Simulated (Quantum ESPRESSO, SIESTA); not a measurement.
# One structure in several programs: LiMnN₂ (I-42d, 8 atoms in the cell)

Self-consistent single point.

```yaml
crystal:
  lattice:
    - [2.28069, -2.28069, 4.19606]
    - [2.28069, 2.28069, 4.19606]
    - [-2.28069, -2.28069, 4.19606]
  atoms:
    - { symbol: Li, position: [0.50000, 0.75000, 0.25000] }
    - { symbol: Li, position: [0.00000, 0.50000, 0.50000] }
    - { symbol: Mn, position: [0.50000, 0.25000, 0.75000], spin: 4.0 }
    - { symbol: Mn, position: [0.00000, 0.00000, 0.00000], spin: 4.0 }
    - { symbol: N, position: [0.93152, 0.94348, 0.37500] }
    - { symbol: N, position: [0.56848, 0.12500, 0.05652] }
    - { symbol: N, position: [0.06848, 0.30652, 0.87500] }
    - { symbol: N, position: [0.43152, 0.62500, 0.69348] }
```
(The spins are starting values, not results.)

Shared settings, as Quantum ESPRESSO writes them: occupations = smearing; smearing = gauss; degauss = 0.0147 Ry; nspin = 2; K_POINTS = automatic 5 5 5 0 0 0. Potentials and cutoffs stand in the table.

```
code                                                                                                                                        model  pressure (GPa)  largest force (eV/Å)  size of the net moment (μB/atom)       cutoff
----------------  -------------------------------------------------------------------------------------------------------------------------------  --------------  --------------------  --------------------------------  -----------
Quantum ESPRESSO                                                          PBEsol+U, PseudoDojo standard norm-conserving (PBESOL) pseudopotentials            8.09                 1.298                              0.50       100 Ry
SIESTA            GGA PBEsol+U, numerical atomic orbitals DZP, PseudoDojo PBEsol standard norm-conserving potentials (rewritten from UPF to PSML)           10.27                 1.517                              0.50  grid 350 Ry
```

Hubbard term: ortho-atomic; U Mn-3d 5 eV.

On Quantum ESPRESSO's run: the magnetic order is the one reached from the typed start; others were not searched systematically. With U or open f shells several self-consistent states can exist.

The spread over the programs that give each value: pressure within 2.18 GPa; largest force within 0.219 eV/Å; size of the net moment within 0.00 μB/atom.

SIESTA uses small atom-centred bases, whose incompleteness enters pressures, forces and empty levels differently from a plane-wave cutoff. The same U acts on different projectors in each program, which moves gaps, moments and pressures.

The starting cell comes from a database of computed structures (which also holds hypothetical and non-ambient phases and stackings), without a prior relaxation at this level.

Left out of this page: unnamed code (with a known weakness of the program).
